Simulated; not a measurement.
An input (Kohn–Sham DFT with the PBEsol functional, run with PAW and 420 eV plane waves, no spin-orbit coupling):

Input:
```yaml
crystal:
  lattice:
    - [2.7139035104, 0.0066924036, 0.0097709093]
    - [-1.3511559636, 2.3212298672, 0.0116905092]
    - [0.0318634108, 0.0624173663, 8.8449336407]
  atoms:
    - { symbol: Rh, position: [0, 0, 0] }
    - { symbol: Rh, position: [0, 0, 0.5] }
    - { symbol: Rh, position: [0.3333333333, 0.6666666667, 0.25] }
    - { symbol: Rh, position: [0.6666666667, 0.3333333333, 0.75] }
basis: { ecutwfc: 420, ecutrho_ratio: 4, xc_grid: 2, fft_grid_basis: typed }
kpoints: { mp_grid: { grid: [25, 25, 7] } }
hamiltonian:
  xc: pbesol
  dispersion: none
  pseudopotentials: { kind: paw }
scf: { occupations: { method: fermi_dirac, width: 0.1 }, convergence: { dr2_threshold: 0.0000000004 } }
relax: { f_tol: 0.005, max_steps: 50 }
output: { forces: true, stress: true }
checkpoint: { write: state.ck, write_every: 1000 }
```

### Question
Which symmetry and how many k-points will the program report, and about how many plane waves at Γ?

### Answer
Space group P-1 (ITA 2) with 2 operations, k-points 2188 of 4375, and 1103 plane waves at Γ.

### Question
And the final pressure?

### Answer
-7.90 GPa (compression positive).

The cells carry an imposed strain or load. No phonon test of stability was made. The final runs are not spin-polarised. The cell was made from Rh (space group P6_3/mmc, No. 194; a cell from a computed database, its experimental status unchecked) by this change: strain tensor (xx, yy, zz, yz, xz, xy) = (+1.38, +0.27, +1.32, +0.72, +0.37, +0.25) %. Rh lies near a magnetic instability that expansion can trigger; it was not tested. This is not the structure that Rh has at room temperature and ambient pressure.
